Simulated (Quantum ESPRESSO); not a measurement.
**Worked example: self-consistent single point of SrMg6Cd (Amm2, 8 atoms in the cell) in Quantum ESPRESSO**

Method: PBEsol, SSSP 1.1.2 efficiency (PBE) pseudopotentials (plane waves; Quantum ESPRESSO).

The input file:

```fortran
&control
   calculation = 'scf'
   prefix = 'srmg6cd'
   outdir = './work'
   pseudo_dir = './'
   tprnfor = .true.
   tstress = .true.
/
&system
   ibrav = 0
   nat = 8
   ntyp = 3
   ecutwfc = 45
   ecutrho = 360
   occupations = 'smearing'
   smearing = 'fermi-dirac'
   degauss = 0.0073499
   input_dft = 'pbesol'
/
&electrons
   conv_thr = 1.0d-9
   mixing_beta = 0.3
/
ATOMIC_SPECIES
Sr    87.6200  Sr_pbe_v1.uspp.F.UPF
Mg    24.3050  Mg.pbe-n-kjpaw_psl.0.3.0.UPF
Cd   112.4140  Cd.pbe-dn-rrkjus_psl.0.3.1.UPF
ATOMIC_POSITIONS angstrom
Sr    2.6234650000    0.0000000000    2.0040517671
Mg    2.6234650000    1.6286056710    4.9756259484
Mg    2.6234650000   -1.6286056710    4.9756259484
Mg    0.0000000000    1.5800214969    6.8809776018
Mg    0.0000000000   -1.5800214969    6.8809776018
Mg    0.0000000000    0.0000000000    4.0607198403
Mg    0.0000000000    0.0000000000    9.8848579575
Cd    2.6234650000    0.0000000000    7.8462433347
K_POINTS automatic
4 3 3  1 1 1
CELL_PARAMETERS angstrom
   5.2469300000     0.0000000000     0.0000000000
   0.0000000000     3.3414150000     5.9386350000
   0.0000000000    -3.3414150000     5.9386350000
```

The program printed (abridged):

```
     file Mg.pbe-n-kjpaw_psl.0.3.0.UPF: wavefunction(s)  3S renormalized
     file Cd.pbe-dn-rrkjus_psl.0.3.1.UPF: wavefunction(s)  4D renormalized

     Message from routine setup:
     using ibrav=0 with symmetry is DISCOURAGED, use correct ibrav instead
     G-vector sticks info
     --------------------
     sticks:   dense  smooth     PW     G-vecs:    dense   smooth      PW
     Sum        3651    1837    519               162031    57303    8621

     bravais-lattice index     =            0
     lattice parameter (alat)  =       9.9153  a.u.
     unit-cell volume          =    1405.2349 (a.u.)^3
     number of atoms/cell      =            8
     number of atomic types    =            3
     number of electrons       =        34.00
     number of Kohn-Sham states=           21
     kinetic-energy cutoff     =      45.0000  Ry
     charge density cutoff     =     360.0000  Ry
     scf convergence threshold =      1.0E-09
     mixing beta               =       0.3000
     number of iterations used =            8  plain     mixing
     Exchange-correlation= PBESOL
                           (   1   4  10   8   0   0   0)

     crystal axes: (cart. coord. in units of alat)
               a(1) = (   1.000000   0.000000   0.000000 )
               a(2) = (   0.000000   0.636832   1.131830 )
               a(3) = (   0.000000  -0.636832   1.131830 )

     reciprocal axes: (cart. coord. in units 2 pi/alat)
               b(1) = (  1.000000  0.000000 -0.000000 )
               b(2) = ( -0.000000  0.785136  0.441762 )
               b(3) = (  0.000000 -0.785136  0.441762 )

     ./Sr_pbe_v1.uspp.F.UPF
     Pseudo is Ultrasoft + core correction, Zval = 10.0
     Using radial grid of  883 points,  6 beta functions with:
     Q(r) pseudized with  6 coefficients,  rinner =    1.400   1.400   1.400
                                                       1.400   1.400

     ./Mg.pbe-n-kjpaw_psl.0.3.0.UPF
     Pseudo is Projector augmented-wave + core cor, Zval =  2.0
     Shape of augmentation charge: PSQ
     Using radial grid of 1129 points,  4 beta functions with:
     Q(r) pseudized with 0 coefficients

     ./Cd.pbe-dn-rrkjus_psl.0.3.1.UPF
     Pseudo is Ultrasoft + core correction, Zval = 12.0
     Using radial grid of 1239 points,  6 beta functions with:
     Q(r) pseudized with 0 coefficients

     atomic species   valence    mass     pseudopotential
     Sr               10.00    87.62000     Sr( 1.00)
     Mg                2.00    24.30500     Mg( 1.00)
     Cd               12.00   112.41400     Cd( 1.00)

      4 Sym. Ops. (no inversion) found

   Cartesian axes

     site n.     atom                  positions (alat units)
         1        Sr     tau(   1) = (   0.5000000   0.0000000   0.3819475  )
         2        Mg     tau(   2) = (   0.5000000   0.3103921   0.9482928  )
         3        Mg     tau(   3) = (   0.5000000  -0.3103921   0.9482928  )
         4        Mg     tau(   4) = (   0.0000000   0.3011326   1.3114293  )
         5        Mg     tau(   5) = (   0.0000000  -0.3011326   1.3114293  )
         6        Mg     tau(   6) = (   0.0000000   0.0000000   0.7739230  )
         7        Mg     tau(   7) = (   0.0000000   0.0000000   1.8839317  )
         8        Cd     tau(   8) = (   0.5000000   0.0000000   1.4953970  )

     number of k points=     8  Fermi-Dirac smearing, width (Ry)=  0.0073
                       cart. coord. in units 2pi/alat
        k(    1) = (   0.1250000   0.0000000   0.1472541), wk =   0.2222222
        k(    2) = (   0.1250000   0.5234240  -0.1472541), wk =   0.4444444
        k(    3) = (   0.1250000   0.2617120  -0.0000000), wk =   0.2222222
        k(    4) = (   0.1250000   0.0000000  -0.4417623), wk =   0.1111111
        k(    5) = (   0.3750000   0.0000000   0.1472541), wk =   0.2222222
        k(    6) = (   0.3750000   0.5234240  -0.1472541), wk =   0.4444444
        k(    7) = (   0.3750000   0.2617120  -0.0000000), wk =   0.2222222
        k(    8) = (   0.3750000   0.0000000  -0.4417623), wk =   0.1111111

     Dense  grid:   162031 G-vectors     FFT dimensions: (  60,  80,  80)

     Smooth grid:    57303 G-vectors     FFT dimensions: (  45,  60,  60)

     Initial potential from superposition of free atoms

     starting charge      33.9559, renormalised to      34.0000

     negative rho (up, down):  6.423E-02 0.000E+00

     Self-consistent Calculation

     iteration #  1     ecut=    45.00 Ry     beta= 0.30
     Davidson diagonalization with overlap
     ethr =  1.00E-02,  avg # of iterations =  2.0

     Threshold (ethr) on eigenvalues was too large:
     Diagonalizing with lowered threshold

     Davidson diagonalization with overlap
     ethr =  4.54E-04,  avg # of iterations =  2.2

     negative rho (up, down):  6.456E-02 0.000E+00

     total energy              =    -388.33388961 Ry
     estimated scf accuracy    <       0.15054517 Ry

     iteration #  2     ecut=    45.00 Ry     beta= 0.30
     Davidson diagonalization with overlap
     ethr =  4.43E-04,  avg # of iterations =  2.0

     negative rho (up, down):  6.487E-02 0.000E+00

     total energy              =    -388.35392241 Ry
     estimated scf accuracy    <       0.02124885 Ry

     iteration #  3     ecut=    45.00 Ry     beta= 0.30
     Davidson diagonalization with overlap
     ethr =  6.25E-05,  avg # of iterations =  5.0

     negative rho (up, down):  6.547E-02 0.000E+00

     total energy              =    -388.35424635 Ry
     estimated scf accuracy    <       0.00814076 Ry

   [... 7 blocks of this kind left out ...]

     iteration # 11     ecut=    45.00 Ry     beta= 0.30
     Davidson diagonalization with overlap
     ethr =  1.35E-10,  avg # of iterations = 10.1

     negative rho (up, down):  6.603E-02 0.000E+00

     total energy              =    -388.35568764 Ry
     estimated scf accuracy    <          8.5E-09 Ry

     iteration # 12     ecut=    45.00 Ry     beta= 0.30
     Davidson diagonalization with overlap
     ethr =  2.50E-11,  avg # of iterations =  7.2

     negative rho (up, down):  6.603E-02 0.000E+00

     End of self-consistent calculation

          k = 0.1250 0.0000 0.1473 (  7159 PWs)   bands (ev):

   -30.5786 -12.7342 -12.7201 -12.7085  -3.7992  -3.7566  -3.7416  -3.7367
    -3.7132  -1.5795   1.0699   2.2865   2.3092   2.7335   3.4241   3.7348
     4.2579   5.0609   5.4418   5.7533   6.0777

          k = 0.1250 0.5234-0.1473 (  7168 PWs)   bands (ev):

   -30.5785 -12.7343 -12.7212 -12.7153  -3.7756  -3.7523  -3.7354  -3.7261
    -3.7138  -0.8905   0.0173   0.9085   2.7218   3.2220   3.9591   4.1512
     4.5855   5.2971   5.8053   6.0005   6.3272

   [... 6 blocks of this kind left out ...]

     the Fermi energy is     4.7253 ev

!    total energy              =    -388.35568765 Ry
     estimated scf accuracy    <          7.8E-10 Ry
     smearing contrib. (-TS)   =      -0.01067716 Ry
     internal energy E=F+TS    =    -388.34501049 Ry

     The total energy is F=E-TS. E is the sum of the following terms:
     one-electron contribution =    -102.82269993 Ry
     hartree contribution      =      67.77931257 Ry
     xc contribution           =     -69.90196447 Ry
     ewald contribution        =    -100.76002252 Ry
     one-center paw contrib.   =    -182.63963614 Ry

     convergence has been achieved in  12 iterations

     negative rho (up, down):  6.603E-02 0.000E+00

     Forces acting on atoms (cartesian axes, Ry/au):

     atom    1 type  1   force =     0.00000000    0.00000000    0.00048561
     atom    2 type  2   force =     0.00000000    0.00015045    0.00183595
     atom    3 type  2   force =     0.00000000   -0.00015045    0.00183595
     atom    4 type  2   force =     0.00000000   -0.00056371   -0.00057824
     atom    5 type  2   force =     0.00000000    0.00056371   -0.00057824
     atom    6 type  2   force =     0.00000000    0.00000000    0.00205041
     atom    7 type  2   force =     0.00000000    0.00000000   -0.00224781
     atom    8 type  3   force =     0.00000000    0.00000000   -0.00280363

     Total force =     0.005044     Total SCF correction =     0.000048

     negative rho (up, down):  6.603E-02 0.000E+00
          total   stress  (Ry/bohr**3)                   (kbar)     P=      -12.93
  -0.00009421   0.00000000   0.00000000          -13.86        0.00        0.00
   0.00000000  -0.00008011   0.00000000            0.00      -11.79        0.00
   0.00000000   0.00000000  -0.00008931            0.00        0.00      -13.14

   JOB DONE.
```

The run converged in 12 iterations.

The starting cell comes from a database of computed structures (which also holds hypothetical and non-ambient phases and stackings), without a prior relaxation at this level.

Cost on one core of a shared machine: roughly 90 s.
